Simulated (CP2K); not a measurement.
Band structure of TiS2 (P-3m1, 3 atoms in the cell).

```yaml
crystal:
  lattice:
    - [3.33975, 0.00000, 0.00000]
    - [-1.66988, 2.89231, 0.00000]
    - [0.00000, 0.00000, 5.58258]
  atoms:
    - { symbol: Ti, position: [0.00000, 0.00000, 0.00000] }
    - { symbol: S, position: [0.33333, 0.66667, 0.25000] }
    - { symbol: S, position: [0.66667, 0.33333, 0.75000] }
```

Computed with PBE, GPW, DZVP-MOLOPT-SR-GTH basis, GTH-PBE potentials (GTH_POTENTIALS) (CP2K).

Settings: CUTOFF = 600 Ry; REL_CUTOFF = 50 Ry; SMEAR/METHOD = FERMI_DIRAC; ELECTRONIC_TEMPERATURE = 1160.45 K; KPOINTS/SCHEME = MONKHORST-PACK 11 11 6; GAMMA_CENTERED = T; XC_FUNCTIONAL = PBE; Ti/BASIS_SET = DZVP-MOLOPT-SR-GTH-q12; Ti/POTENTIAL = GTH-PBE-q12; S/BASIS_SET = DZVP-MOLOPT-SR-GTH-q6; S/POTENTIAL = GTH-PBE-q6; METHOD = GPW; EPS_DEFAULT = 1e-10; EXTRAPOLATION = USE_GUESS.

The starting cell has typed, rounded lattice constants, without a prior relaxation at this level. Its lattice was rescaled by a random factor within 2.5 % of one. Spin polarisation is off, so a magnetic state, if there is one, cannot be reached. Values carry the incompleteness of an atom-centred basis.

Levels in eV from the Fermi level, bands 9 to 14:
```csv
point,9,10,11,12,13,14
Γ,-2.95,0.07,0.18,0.18,0.54,0.54
M,-3.11,-2.78,-2.78,-1.61,0.26,1.70
K,-4.38,-2.77,-2.77,-2.42,1.34,2.01
A,-2.90,-2.58,-0.01,-0.01,0.52,0.52
L,-2.97,-2.97,-1.24,-1.23,-0.08,1.70
H,-4.00,-3.19,-2.29,-2.29,1.36,1.65
```

Bands cross the Fermi level along this path, so the cell is metallic at this level.

Higher empty bands are left out: an atom-centred basis made for the valence describes them poorly.
